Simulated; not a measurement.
Surface: Si(100) 2x1 dimer surface, one row of 4 dimers, 5 layers, bottom layer H-capped and fixed, every top atom capped by H; cell 7.7 x 15.3 Å; two neighbouring H replaced by OH; about 5 Å thick over the host's atoms, 24 atoms held; the lower dihydride is canted and the layers over it are shifted sideways by a few tenths of an Å, alike in all states. The numbers are results of PBE-D3(BJ) (plane waves to 420 eV, PAW), not measurements. k mesh 2 x 1 x 1. The slab states were run without spin polarisation. No spin-orbit coupling. Results hold for this slab, coverage and mesh. No zero-point or entropy terms are included. Each state was relaxed from one prepared geometry.

One H2O a cell is brought to the surface left by an earlier step (the surface fragment of SnMe4 exchanges a second ligand with a neighbouring O-H group), after CH4 has left. Relaxed result near the molecule:

| atom | x (Å) | y (Å) | z (Å) |
|---|---|---|---|
| H(30) | 8.804 | 4.472 | 9.002 |
| H(31) | 4.613 | 4.469 | 9.002 |
| Si(32) | 9.287 | 8.307 | 7.676 |
| H(60) | 8.816 | 12.129 | 8.999 |
| H(61) | 4.607 | 12.124 | 8.999 |
| O(62) | 4.964 | 8.296 | 9.117 |
| O(64) | 8.491 | 8.278 | 9.132 |
| Sn(a0) | 6.710 | 8.334 | 10.146 |
| C(a5) | 6.669 | 10.324 | 10.922 |
| H(a6) | 5.634 | 10.593 | 11.157 |
| H(a7) | 7.302 | 10.374 | 11.813 |
| H(a8) | 7.059 | 10.990 | 10.145 |
| C(a9) | 6.682 | 6.421 | 11.085 |
| H(a10) | 7.572 | 6.330 | 11.715 |
| H(a11) | 5.766 | 6.324 | 11.676 |
| H(a12) | 6.692 | 5.667 | 10.290 |
| O(c0) | 9.497 | 8.283 | 11.704 |
| H(c1) | 10.055 | 9.046 | 11.919 |
| H(c2) | 9.476 | 8.267 | 10.720 |

Question: What is the adsorption energy against the free H2O and the slab before, and how much of it is dispersion?

Answer: -0.40 eV (negative: bound); the D3 term gives -0.13 eV of it. Its closest contacts to the rest of the cell: H(c2)...O(64) 1.87 Å, O(c0)...H(a10) 2.74 Å, O(c0)...O(64) 2.76 Å.

Here SnMe4 is tetramethyltin.
